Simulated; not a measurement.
Step 1 of the relaxation of Al on the Ga site in zinc-blende GaP, charge 0: positions (Å) and forces (eV/Å). Level of theory: PBE, PAW (plane waves to 420 eV). 2×2×2 shifted k-points, no spin polarisation. The relaxation began from host sites, with small random moves. Other starts of this defect can end lower.

```
64
Lattice="11.0145 0.0000 0.0000 0.0000 0.0000 -11.0145 0.0000 11.0145 0.0000" Properties=species:S:1:pos:R:3:forces:R:3 pbc="T T T"
Al    -0.0076    -0.0591    -0.0068    0.3173    0.3972    0.2045
Ga     0.0138     2.7123    -2.7124   -0.1420    0.3364   -0.3183
Ga     2.6978     2.7502     0.0217    0.4201    0.0533   -0.1174
Ga     2.7863     0.0472    -2.7362   -0.1259   -0.3132   -0.3917
P      1.3835     4.1318    -1.3827   -0.0987    0.0425    0.0407
P      1.3812     1.3805    -4.1374    0.0454   -0.0056    0.1281
P      4.1325     1.3727    -1.3691    0.0276    0.4248    0.1991
P      4.1337     4.1353    -4.1373   -0.0771   -0.0195    0.1138
Ga     0.0036     5.5152    -0.0022   -0.0258   -0.1152    0.0886
Ga    -0.0478     8.2334    -2.7300    0.4570    0.2354   -0.2731
Ga     2.7354     8.2680    -0.0567    0.2577   -0.1475    0.5567
Ga     2.7452     5.5077    -2.7567    0.0553    0.0274   -0.0726
P      1.4248     9.6300    -1.4120   -0.6345    0.2196   -0.0115
P      1.3731     6.8922    -4.1290   -0.0660   -0.0383    0.0590
P      4.1258     6.8819    -1.3842    0.1052   -0.0427   -0.0125
P      4.1322     9.6444    -4.1362   -0.0243    0.0443    0.1704
Ga     0.0053     0.0007    -5.5000    0.0219   -0.0717   -0.1100
Ga     0.0547     2.7767    -8.2520   -0.7071   -0.0599    0.0460
Ga     2.7565     2.7619    -5.5052    0.0288   -0.0730   -0.0550
Ga     2.8067    -0.0150    -8.2372   -0.4331    0.1734   -0.1915
P      1.3767     4.1216    -6.8822    0.1839    0.3358    0.1744
P      1.3715     1.4170    -9.5935    0.0296   -1.0160   -0.3486
P      4.1336     1.3818    -6.8909    0.1515    0.0479    0.2215
P      4.1268     4.1232    -9.6417   -0.0396   -0.0133   -0.0233
Ga     0.0052     5.5055    -5.5002   -0.0380    0.0167   -0.0285
Ga    -0.0436     8.2804    -8.2973    0.3560   -0.3293    0.3870
Ga     2.7557     8.2634    -5.4989   -0.0335   -0.0437   -0.1095
Ga     2.7518     5.5117    -8.2685    0.0355   -0.0224    0.0338
P      1.3781     9.6337    -6.8920   -0.0951    0.0003   -0.0507
P      1.3727     6.8921    -9.6370    0.0325    0.1019   -0.1347
P      4.1376     6.8844    -6.8895   -0.1249   -0.0356    0.1380
P      4.1386     9.6415    -9.6386   -0.0406   -0.2000   -0.2043
Ga     5.5068     0.0063    -0.0065    0.0580   -0.0821    0.1179
Ga     5.5070     2.7604    -2.7595   -0.0113   -0.0319    0.0713
Ga     8.2095     2.7796     0.0168    0.5291   -0.0724   -0.0047
Ga     8.2144    -0.0358    -2.7659    0.5774    0.4993    0.1079
P      6.8886     4.1382    -1.3758   -0.1988    0.0414   -0.1010
P      6.8754     1.3792    -4.1312    0.0242   -0.0226   -0.0530
P      9.6587     1.3986    -1.3250   -0.5294   -0.5071   -0.2362
P      9.6325     4.1358    -4.1254    0.2164   -0.2143    0.1513
Ga     5.5002     5.5017    -0.0004    0.0300    0.1230    0.0802
Ga     5.5103     8.2673    -2.7480   -0.1176   -0.0908   -0.1129
Ga     8.2649     8.3207    -0.0020   -0.2665   -0.8693   -0.1858
Ga     8.2658     5.5102    -2.7466   -0.0489   -0.0052   -0.1474
P      6.8881     9.6306    -1.3806   -0.2639    0.1065    0.0916
P      6.8839     6.8916    -4.1255   -0.0152   -0.0840    0.0229
P      9.6365     6.8762    -1.3810   -0.2458    0.0683    0.3425
P      9.6460     9.6347    -4.1323   -0.1429   -0.0053    0.0699
Ga     5.5021    -0.0072    -5.5090    0.0272    0.1008   -0.0242
Ga     5.5156     2.7527    -8.2641   -0.1084    0.0385   -0.0179
Ga     8.2684     2.7585    -5.5064   -0.0581   -0.0143    0.0079
Ga     8.2480     0.0489    -8.2286    0.0563   -0.5270   -0.2538
P      6.8814     4.1268    -6.8918    0.0094    0.0203    0.1351
P      6.8921     1.3806    -9.6359   -0.2208   -0.0503   -0.0328
P      9.6340     1.3686    -6.8841    0.3467    0.3140    0.0842
P      9.6359     4.1327    -9.6292    0.0410    0.0118   -0.0009
Ga     5.5048     5.5031    -5.4997    0.0963    0.0785   -0.1214
Ga     5.5072     8.2566    -8.2530    0.0492    0.0132   -0.1420
Ga     8.2528     8.2646    -5.5062    0.1603   -0.0828   -0.0251
Ga     8.2574     5.5090    -8.2528    0.0604    0.0006   -0.0831
P      6.8808     9.6317    -6.8783    0.0251    0.1482   -0.0769
P      6.8912     6.8887    -9.6348   -0.0328    0.0624   -0.1734
P      9.6364     6.8753    -6.8856    0.0180    0.1422    0.0601
P      9.6083     9.5889    -9.6565    0.1165    0.9805    0.3412
```

The cell's energy here lies 0.34 eV above the relaxed end, reached after 4 steps.
